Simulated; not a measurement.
**Response to strain in CdSe**

The reference is CdSe in the wurtzite structure (space group P6_3mc, No. 186).

```
CELL_PARAMETERS angstrom
      4.30194     0.00000     0.00000
     -2.15097     3.72559     0.00000
      0.00000     0.00000     7.02103
ATOMIC_POSITIONS crystal
  Cd 0.33333 0.66667 0.00013
  Cd 0.66667 0.33333 0.50013
  Se 0.33333 0.66667 0.37587
  Se 0.66667 0.33333 0.87587
```

Cartesian axes are those of the cell as printed.

Strains are applied to the cell and any free atomic positions relax.

Calculations: unnamed code, PBEsol, PAW, cutoff 420 eV, spin-orbit coupling left out.

Notes on the quantities. energy relative to the base: free energy F.

```json
[
 {"change": "base", "energy relative to the base": "0 meV/atom", "volume per atom": "28.13 Å³", "electron mass": "0.055 mₑ (at Γ)"},
 {"change": "uniaxial strain ε_zz = −3.00 %", "energy relative to the base": "+6.6 meV/atom", "volume per atom": "27.29 Å³", "electron mass": "[?]"},
 {"change": "uniaxial strain ε_zz = −2.40 %", "energy relative to the base": "[?]", "volume per atom": "27.46 Å³", "electron mass": "[?]"},
 {"change": "uniaxial strain ε_zz = −1.20 %", "energy relative to the base": "[?]", "volume per atom": "27.79 Å³", "electron mass": "0.054 mₑ along z, 0.058 mₑ across (at Γ)"},
 {"change": "uniaxial strain ε_zz = −0.60 %", "energy relative to the base": "+0.3 meV/atom", "volume per atom": "27.96 Å³", "electron mass": "–"}
]
```

What belongs in the blanks?


- uniaxial strain ε_zz = −3.00 %, electron mass: 0.056 mₑ along z, 0.062 mₑ across (at Γ)
- uniaxial strain ε_zz = −2.40 %, energy relative to the base: +4.2 meV/atom
- uniaxial strain ε_zz = −2.40 %, electron mass: 0.055 mₑ along z, 0.060 mₑ across (at Γ)
- uniaxial strain ε_zz = −1.20 %, energy relative to the base: +1.1 meV/atom

The levels and masses belong to the bands next to the band gap. Masses are band curvatures over ±0.01 Å⁻¹ around the edge. No phonon test of stability was made.
